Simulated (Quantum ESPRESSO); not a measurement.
Worked example: zone-centre phonon calculation of ZrSc (P-6m2, 2 atoms in the cell) in Quantum ESPRESSO.

Method: LDA (PW92), PseudoDojo standard norm-conserving (LDA) pseudopotentials (plane waves; Quantum ESPRESSO).

```
CELL_PARAMETERS angstrom
      3.29926     0.00000     0.00000
     -1.64963     2.85725     0.00000
      0.00000     0.00000     5.18079
ATOMIC_POSITIONS crystal
  Zr 0.66667 0.33333 0.00000
  Sc 0.00000 0.00000 0.50000
```

Reference input (self-consistent single point, DFT, LDA (PW92), plane waves, PseudoDojo standard norm-conserving (LDA) pseudopotentials): ecutwfc = 80 Ry; occupations = smearing; smearing = fermi-dirac; degauss = 0.0073499 Ry; potentials = {Zr: Zr.upf, Sc: Sc.upf}; K_POINTS = automatic 8 8 5 0 0 0; conv_thr = 1e-10 Ry; mixing_beta = 0.3. This run's input differs from it in these lines:

```diff
@@ -17,3 +17,3 @@
 &electrons
- conv_thr = 1.0d-10
+ conv_thr = 7.3e-05
  mixing_beta = 0.3
```

Step 2 (ph.x):

```fortran
phonons at the zone centre
&inputph
 outdir = './tmp/'
 tr2_ph = 1.0d-14
 fildyn = 'dyn.G'
/
0.0 0.0 0.0
```

Step 3 (dynmat.x):

```fortran
&input
 fildyn = 'dyn.G'
 asr = 'crystal'
/
```

Output, abridged:

Output of step 1:

```
     Self-consistent Calculation

     iteration #  1     ecut=    80.00 Ry     beta= 0.30

     Threshold (ethr) on eigenvalues was too large:
     Diagonalizing with lowered threshold

     total energy              =    -198.08656057 Ry
     estimated scf accuracy    <       0.04144944 Ry

     iteration #  2     ecut=    80.00 Ry     beta= 0.30

     total energy              =    -198.08676229 Ry
     estimated scf accuracy    <       0.03811747 Ry

     iteration #  3     ecut=    80.00 Ry     beta= 0.30

     total energy              =    -198.08935109 Ry
     estimated scf accuracy    <       0.00691141 Ry

     iteration #  4     ecut=    80.00 Ry     beta= 0.30

     total energy              =    -198.09039701 Ry
     estimated scf accuracy    <       0.00036455 Ry

     iteration #  5     ecut=    80.00 Ry     beta= 0.30

     total energy              =    -198.09047907 Ry
     estimated scf accuracy    <       0.00017911 Ry

     iteration #  6     ecut=    80.00 Ry     beta= 0.30
     End of self-consistent calculation

     the Fermi energy is    10.9878 ev

!    total energy              =    -198.09049315 Ry
     estimated scf accuracy    <       0.00000542 Ry
     smearing contrib. (-TS)   =      -0.00732270 Ry
     internal energy E=F+TS    =    -198.08317045 Ry

     convergence has been achieved in   6 iterations

     Forces acting on atoms (cartesian axes, Ry/au):

     atom    1 type  1   force =     0.00000000    0.00000000    0.00000000
     atom    2 type  2   force =     0.00000000    0.00000000    0.00000000

     Total force =     0.000000     Total SCF correction =     0.000000

          total   stress  (Ry/bohr**3)                   (kbar)     P=      -76.16
  -0.00052943  -0.00000000   0.00000000          -77.88       -0.00        0.00
  -0.00000000  -0.00052943   0.00000000           -0.00      -77.88        0.00
   0.00000000   0.00000000  -0.00049425            0.00        0.00      -72.71

   JOB DONE.
```

Output of step 2:

```
     Reading xml data from directory:

     ./tmp/pwscf.save/

     G-vector sticks info
     --------------------
     sticks:   dense  smooth     PW     G-vecs:    dense   smooth      PW
     Sum         847     847    253                31801    31801    4999

     Reading collected, re-writing distributed wavefunctions in ./tmp/

     Number and degeneracy of irreps per q-point
       N         xq(1)         xq(2)         xq(3)   N irreps
       1   0.000000000   0.000000000   0.000000000       4
        2   2   1   1

     Calculation of q =    0.0000000   0.0000000   0.0000000

     phonons at the zone centre

     bravais-lattice index     =            0
     lattice parameter (alat)  =       6.2347  a.u.
     unit-cell volume          =     329.5770 (a.u.)^3
   [... lines left out ...]

     ./Sc.upf
     Pseudo is Norm-conserving + core correction, Zval = 11.0
     Using radial grid of 1622 points,  6 beta functions with:

     Mode symmetry, D_3h (-62m) point group:

     Atomic displacements:
     There are    4 irreducible representations

     Representation     1      2 modes -  To be done

     Representation     2      2 modes -  To be done

     Representation     3      1 modes -  To be done

     Representation     4      1 modes -  To be done

     Alpha used in Ewald sum =   2.8000
     Representation #   1 modes #   1   2

     Self-consistent Calculation

      iter #   1   av.it.:   7.8
      thresh= 1.000E-02 alpha_mix =  0.700 |ddv_scf|^2 =  2.065E-06

      iter #   2   av.it.:  13.9
      thresh= 1.437E-04 alpha_mix =  0.700 |ddv_scf|^2 =  2.498E-07

   [... 3 blocks of this kind left out ...]

      iter #   6   av.it.:  14.7
      thresh= 7.735E-08 alpha_mix =  0.700 |ddv_scf|^2 =  3.403E-15
     End of self-consistent calculation

     Convergence has been achieved

     Representation #   2 modes #   3   4

   [... 2 blocks of this kind left out ...]

     Self-consistent Calculation

      iter #   1   av.it.:   8.6
      thresh= 1.000E-02 alpha_mix =  0.700 |ddv_scf|^2 =  1.262E-04

      iter #   2   av.it.:  12.5
      thresh= 1.123E-03 alpha_mix =  0.700 |ddv_scf|^2 =  4.749E-04

   [... 5 blocks of this kind left out ...]

      iter #   8   av.it.:  13.0
      thresh= 1.648E-08 alpha_mix =  0.700 |ddv_scf|^2 =  9.304E-17

     End of self-consistent calculation

     Convergence has been achieved

     Number of q in the star =    1
     List of q in the star:
          1   0.000000000   0.000000000   0.000000000

     Diagonalizing the dynamical matrix

     q = (    0.000000000   0.000000000   0.000000000 )

   [... lines left out ...]
     freq (    5) =       2.709329 [THz] =      90.373488 [cm-1]
     freq (    6) =       3.725171 [THz] =     124.258343 [cm-1]
 **************************************************************************

     Mode symmetry, D_3h (-62m) point group:

     freq (   1-   2) =        -57.7  [cm-1]   --> E'              I+R
     freq (   3-   3) =        -56.3  [cm-1]   --> A''2            I
     freq (   4-   5) =         90.4  [cm-1]   --> E'              I+R
     freq (   6-   6) =        124.3  [cm-1]   --> A''2            I
   JOB DONE.
```

Output of step 3:

```
     diagonalizing the dynamical matrix ...

 q =      0.00000000     0.00000000     0.00000000
 **************************************************************************
     freq (    1) =       0.000000 [THz] =       0.000001 [cm-1]
 (  0.009512  -0.000000    -0.318416   0.000000    -0.631285   0.000000   )
 (  0.009512  -0.000000    -0.318416   0.000000    -0.631285   0.000000   )
     freq (    2) =       0.000000 [THz] =       0.000001 [cm-1]
 (  0.022599   0.000000    -0.630883   0.000000     0.318554   0.000000   )
 (  0.022599   0.000000    -0.630883   0.000000     0.318554   0.000000   )
     freq (    3) =       0.000000 [THz] =       0.000001 [cm-1]
 (  0.706682   0.000000     0.024461   0.000000    -0.001690   0.000000   )
 (  0.706682   0.000000     0.024461   0.000000    -0.001690   0.000000   )
     freq (    4) =       2.630132 [THz] =      87.731759 [cm-1]
 ( -0.000000   0.000000     0.442045   0.000000    -0.000000   0.000000   )
 (  0.000000   0.000000    -0.896993   0.000000    -0.000000   0.000000   )
     freq (    5) =       2.630132 [THz] =      87.731759 [cm-1]
 (  0.442045   0.000000     0.000000   0.000000     0.000000   0.000000   )
 ( -0.896993   0.000000
     Polarizability (A^3 units)
     multiply by 1.000000 for Clausius-Mossotti correction
         0.000000    0.000000    0.000000
         0.000000    0.000000    0.000000
         0.000000    0.000000    0.000000

     IR activities are in (D/A)^2/amu units

# mode   [cm-1]    [THz]      IR
    1      0.00    0.0000    0.0000
    2      0.00    0.0000    0.0000
    3      0.00    0.0000    0.0000
    4     87.73    2.6301    0.0000
    5     87.73    2.6301    0.0000
    6    122.68    3.6777    0.0000

   JOB DONE.
```

The self-consistent run met its loose threshold (7.3e-05 Ry) in 6 iterations. Before the acoustic sum rule was imposed, the acoustic modes stood at −58 and −56 cm⁻¹ instead of zero. The sum rule sets them to zero but doesn't cure the underlying numerical error, so the optical frequencies are rough too and should be checked with a tighter threshold and a denser k-mesh.

Summary of the result:
| Property | Result |
|---|---|
| Free energy E − TS | -2695.1585 eV |
| Fermi level (on the code's own zero) | 10.99 eV |
| Zone-centre frequencies with the acoustic sum rule imposed (cm⁻¹; negative means imaginary) | 0, 0, 0, 88, 88, 123 |

The starting cell comes from a database of computed structures (which also holds hypothetical and non-ambient phases and stackings), without a prior relaxation at this level. Its lattice was rescaled by up to half a per cent.
